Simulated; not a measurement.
# Li3Bi: response to strain

The reference is Li3Bi (space group Fm-3m, No. 225; a = 6.6526 Å; a cell from a computed database, its experimental status unchecked). Axes: x, y, z lie along the cube axes.

Strains are applied to the cell and any free atomic positions relax; under biaxial strain the out-of-plane vector relaxes too.

Levels (PAW): PBEsol (420 eV, without spin-orbit coupling); r2SCAN (500 eV, no spin-orbit coupling); HSE06 (420 eV, without spin-orbit coupling).

Band gaps by level, all at the geometries relaxed with PBEsol:

```tsv
case	PBEsol	r2SCAN	HSE06
base	0.39 eV	0.77 eV	0.82 eV
biaxial strain +0.57 %, plane normal [001], relaxed out of plane	0.36 eV	0.73 eV	0.78 eV
biaxial strain +0.50 %, plane normal [110], relaxed out of plane	0.37 eV	0.74 eV	0.79 eV
isotropic strain +0.33 %	0.39 eV	0.77 eV	0.81 eV
isotropic strain +1.89 %	0.38 eV	0.75 eV	0.78 eV
isotropic strain +3.88 %	0.36 eV	0.72 eV	0.75 eV
uniaxial strain ε_zz = −1.02 %	0.37 eV	0.74 eV	0.79 eV
```

A biaxial case was relaxed in a doubled cell and then solved in the primitive one. Single points use the geometry relaxed with PBEsol. HSE06 gaps are upper bounds (no full band path). With Bi present, leaving out spin-orbit coupling can change the band edges. Whether these cells are dynamically stable was not tested.
